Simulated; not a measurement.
The slab is wurtzite AlN(10-10), 3x2 cell, 3 double layers, lowest double layer fixed; cell 9.3 x 10.0 Å; about 6 Å thick over the host's atoms, 24 atoms held. All values below come from PBE-D3(BJ) (plane waves to 420 eV, PAW). k mesh 1 x 1 x 1. The slab states were run without spin polarisation. A thicker slab, a larger cell or a denser mesh can move such energies by a tenth of an eV or more. Electronic energies at 0 K: ends relaxed, saddle points by climbing-image NEB or a search from the band's top, no zero-point energy. The saddle order is not shown. The ends were relaxed from one prepared geometry each.

Consider this step: NH3 dissociates at its N-H bond, N on Al and H on N (to an N site 3.2 Å from the first).

Start:

| atom | x (Å) | y (Å) | z (Å) |
|---|---|---|---|
| Al(2) | 1.556 | 2.450 | 6.432 |
| N(3) | 1.578 | 4.346 | 6.371 |
| N(24) | 3.114 | 1.850 | 7.247 |
| Al(25) | 3.114 | 0.086 | 6.982 |
| Al(26) | 4.673 | 2.450 | 6.432 |
| N(27) | 4.651 | 4.346 | 6.370 |
| N(36) | 3.114 | 6.861 | 7.232 |
| Al(37) | 3.115 | 5.062 | 7.202 |
| N(a0) | 3.116 | 4.085 | 8.949 |
| H(a1) | 2.294 | 4.239 | 9.536 |
| H(a2) | 3.114 | 3.075 | 8.597 |
| H(a3) | 3.939 | 4.236 | 9.535 |

End:

```
atom    x (Å)   y (Å)  z (Å)
------  -----  ------  -----
Al(2)   1.522   2.476  6.417
N(3)    1.588   4.354  6.383
N(24)   3.114   1.779  7.242
Al(25)  3.114  -0.046  7.001
Al(26)  4.706   2.476  6.417
N(27)   4.640   4.354  6.383
N(36)   3.114   6.897  7.202
Al(37)  3.114   5.064  7.351
N(a0)   3.115   4.141  8.972
H(a1)   2.305   4.282  9.579
H(a2)   3.114   2.286  8.158
H(a3)   3.925   4.280  9.577
```

Give the geometry at the top of the path.


```
atom    x (Å)  y (Å)  z (Å)
------  -----  -----  -----
Al(2)    1.53   2.46   6.41
N(3)     1.58   4.35   6.37
N(24)    3.11   1.86   7.26
Al(25)   3.11   0.08   7.00
Al(26)   4.70   2.46   6.41
N(27)    4.65   4.35   6.37
N(36)    3.11   6.85   7.23
Al(37)   3.11   5.03   7.27
N(a0)    3.11   3.92   8.86
H(a1)    2.30   3.98   9.47
H(a2)    3.11   2.76   8.23
H(a3)    3.93   3.98   9.47
```
It lies 0.13 eV over the start.
